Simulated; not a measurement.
Start from Al in the fcc (Cu type) structure (space group Fm-3m, No. 225; a = 4.0140 Å).

The other end (x = 1) is Cu in the fcc (Cu type) structure (space group Fm-3m, No. 225): 11.31 Å³/atom, gap zero.

Method: DFT with PBEsol, PAW potentials and a 420 eV plane-wave cutoff, no SOC, earlier PAW set.

Modification: Cu replaces 33.3 % of the Al, ordered in a cell of 3 atoms (starting symmetry P-3m1) and fully relaxed.

Starting cell:

```yaml
crystal:
  lattice:
    - [-1.93763, 0.00000, -1.93763]
    - [1.93763, -1.93763, 0.00000]
    - [-3.87527, -3.87527, 3.87527]
  atoms:
    - { symbol: Al, position: [0.00000, 0.00000, 0.00000] }
    - { symbol: Cu, position: [0.33333, 0.66667, 0.66667] }
    - { symbol: Al, position: [0.66667, 0.33333, 0.33333] }
```

Question: What does the calculation give for the mixing energy and deviation of the volume from the linear after the change?

Answer: The mixing energy is -0.10 eV/atom (to 0.01 eV only: unlike meshes or grids); the deviation of the volume from the linear (Vegard-type) interpolation comes out as -1.5 %.

Each cell is one ordered arrangement of few atoms, which overstates ordering effects compared with a random alloy. Whether these cells are dynamically stable was not tested. All final runs are without spin polarisation.
